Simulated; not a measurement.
We consider cubic perovskite CsPbBr3 (cubic high-temperature phase), described by r²SCAN (PAW).

The input as run:

Input:
```yaml
crystal:
  lattice:
    - [6.0541243178, 0.0, 0.0]
    - [0.0, 6.0541243178, 0.0]
    - [0.0, 0.0, 6.0541243178]
  atoms:
    - { symbol: Cs, position: [0.0, 0.0, 0.0] }
    - { symbol: Pb, position: [0.5, 0.5, 0.5] }
    - { symbol: Br, position: [0.5, 0.0, 0.5] }
    - { symbol: Br, position: [0.0, 0.5, 0.5] }
    - { symbol: Br, position: [0.5, 0.5, 0.0] }
basis:
  ecutwfc: 560
  ecutrho_ratio: 4
  xc_grid: 3
kpoints:
  mp_grid: { grid: [6, 6, 6] }
hamiltonian:
  xc: r2scan
  dispersion: none
  pseudopotentials: { kind: paw }
scf:
  occupations: { method: fermi_dirac, width: 0.01 }
  convergence: { dr2_threshold: 0.0000000005 }
output:
  forces: true
  stress: true
  eigenvalues: true
```

Excerpt of the program's output:

```
Crystal: 5 atoms, lattice volume = 221.898 Å³
Basis set: ecut = 560 eV, 6667 PW (Γ), exchange–correlation on 144×144×144 points (27 copies of the dense FFT grid, shifted against one another)
Bands: 27, of which v1, the nominal top of the filled ones, is band 22 counted from 1 (21 counted from 0)
Symmetry: 48 space group operations
Space group: Pm-3m (ITA 221), of the structure as read, at distance tolerance 6.1e-5 Å
k-points: 20 of 216
Functional: x = r2scan, c = r2scan; τ floored in thin density (d = 2e-4 eV/Å³)
SCF iter   1: F=—  HF=-25992.706139 eV  |F-HF|=—  |Δ(HF+E_count)|=         —  Δρ=3.36e-3  dr2=2.90e-2  dr2_τ=8.36e-3
SCF iter   2: F=—  HF=-25992.717024 eV  |F-HF|=—  |Δ(HF+E_count)|=   1.09e-2  Δρ=1.38e-3  dr2=5.89e-3  dr2_τ=2.33e-4
  ...
SCF iter   7: F=—  HF=-25992.716120 eV  |F-HF|=—  |Δ(HF+E_count)|=   1.63e-8  Δρ=6.68e-7  dr2=1.58e-9  dr2_τ=8.87e-11
SCF iter   8: F=-25992.716120 eV  HF=-25992.716120 eV  |F-HF|=3.64e-12  |Δ(HF+E_count)|=  8.99e-10  Δρ=1.52e-7  dr2=8.98e-11  dr2_τ=4.98e-12
SCF 1 converged in 8 iterations: F = -25992.716120 eV  dr2 = 8.98e-11
SCF converged after 8 iterations
Free energy (F): -25992.716120 eV
Internal energy: -25992.716120 eV  (E = F + TS)
E sigma→0 (E₀):  -25992.716120 eV
Fermi energy:    3.449811 eV
--- Forces (eV/Å), atoms counted from 1 ---
  atom   1  Cs    -0.00000000     0.00000000     0.00000000
  atom   2  Pb     0.00000000     0.00000000     0.00000000
  atom   3  Br    -0.00000000    -0.00000000     0.00000000
  atom   4  Br    -0.00000000    -0.00000000     0.00000000
  atom   5  Br     0.00000000     0.00000000    -0.00000000
--- Stress (GPa, compression-positive) ---
       -1.073835       0.000000      -0.000000
       -0.000000      -1.073835       0.000000
        0.000000       0.000000      -1.073835
  P = ⅓ Tr σ = -1.0738 GPa (-10.738 kbar)
```

The cell is one volume of an energy–volume scan, off the minimum.

The PAW data were made under PBE.

Note: this is a single point with the atoms on their ideal cubic sites, where symmetry makes the forces vanish. Zero forces therefore don't show that the structure is stable against distortion.

The program is a code for electronic structure.
